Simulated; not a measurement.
Take Cs$_{2}$AgBiBr$_{6}$ (space group Fm-3m, No. 225) as the base.

```yaml
crystal:
  lattice:
    - [0.00000, 5.73845, 5.73845]
    - [5.73845, 0.00000, 5.73845]
    - [5.73845, 5.73845, 0.00000]
  atoms:
    - { symbol: Cs, position: [0.25000, 0.25000, 0.25000] }
    - { symbol: Cs, position: [0.75000, 0.75000, 0.75000] }
    - { symbol: Ag, position: [0.50000, 0.50000, 0.50000] }
    - { symbol: Bi, position: [0.00000, 0.00000, 0.00000] }
    - { symbol: Br, position: [0.74865, 0.25135, 0.25135] }
    - { symbol: Br, position: [0.25135, 0.74865, 0.74865] }
    - { symbol: Br, position: [0.25135, 0.74865, 0.25135] }
    - { symbol: Br, position: [0.74865, 0.25135, 0.74865] }
    - { symbol: Br, position: [0.25135, 0.25135, 0.74865] }
    - { symbol: Br, position: [0.74865, 0.74865, 0.25135] }
```

Cartesian axes are those of the cell as printed.

Calculations: PBE (plane waves to 420 eV, PAW, no spin-orbit coupling), earlier PAW set.

It is then changed as follows: the cell is stretched by 4.87 % along y with no lateral relaxation; the atoms relax in the strained cell.

Problem. Predict the stress tensor and what it implies for the stiffness.

Solution. Stress of the strained cell less that of the base (GPa, compression positive):
```
  -0.61    0.00    0.00
   0.00   -0.95    0.00
   0.00    0.00   -0.61
```

Then −Δσ_ii/ε with ε = 0.0487 gives secant stiffness values (nonlinear terms included at this strain): C22 ≈ 19 GPa, C12 ≈ 12 GPa and C23 ≈ 12 GPa.

As a check, the harmonic strain energy −½ V₀ Δσ:ε is 5.4 meV/atom; the computed energy rise is 6.4 meV/atom.

Whether these cells are dynamically stable was not tested.

The program is a first-principles code.
